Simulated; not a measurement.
**Effect of uniaxial stress, 0.5 GPa tension along z on BeTe**

Take BeTe in the zinc blende structure (space group F-43m, No. 216; a = 5.6638 Å) as the base. Axes: x, y, z lie along the cube axes.

The change: uniaxial stress, 0.5 GPa tension along z, with the cell and atoms free to relax against it.

The values are results of DFT with PBE, PAW potentials and a 420 eV plane-wave cutoff, without spin-orbit coupling, earlier PAW set, not measurements. Γ-centred 10×10×10 mesh, Fermi–Dirac width 0.05 eV.

The volume per atom grows by 0.07 Å³ to 22.78 Å³ and the space group changes from F-43m (No. 216) to I-4m2 (No. 119). The shortest interatomic distance rises by 0.25 pm, from 245.2 pm to 245.5 pm and the energy stays essentially unchanged. The band gap decreases by 0.03 eV, from 2.03 eV to 2.00 eV and the gap character amounts to indirect, Γ → X. The smallest direct gap drops by 0.02 eV (3.64 eV → 3.62 eV) and the electron mass remains 1.9 mₑ along k, 0.26 mₑ across (at X). The valence-band top at Γ (three highest levels, from the VBM) goes from 0.00, 0.00, 0.00 eV to 0.00, 0.00, -0.04 eV and the valley order (the lowest conduction-band minima on the path, energy above the VBM, named in the base's zone) goes from X along ⟨100⟩ 2.03 eV; L along ⟨111⟩ 3.04 eV to X along [010] 2.00 eV; X along [001] 2.06 eV; L along [111] 3.02 eV. The strain response (xx, yy, zz) is (−0.17, −0.17, +0.65) %.

Final structure:

```
BeTe
1.0
    0.00000     2.82693     2.85034
    2.82693     0.00000     2.85034
    2.82693     2.82693     0.00000
Te Be
1 1
Direct
  0.75000   0.75000   0.75000
  0.00000   0.00000   0.00000
```

Cost of the whole job for the changed cell (relaxation, final SCF and bands): around 50 core-seconds (rough).

Spin-orbit coupling, missing from the scalar runs, can matter with Te. Masses are band curvatures over ±0.01 Å⁻¹ around the edge. Along k means along the line from Γ to the band edge. Beyond what the load breaks, stability against distortions was not tested. Labels are those of the standard path for the cell's own space group.
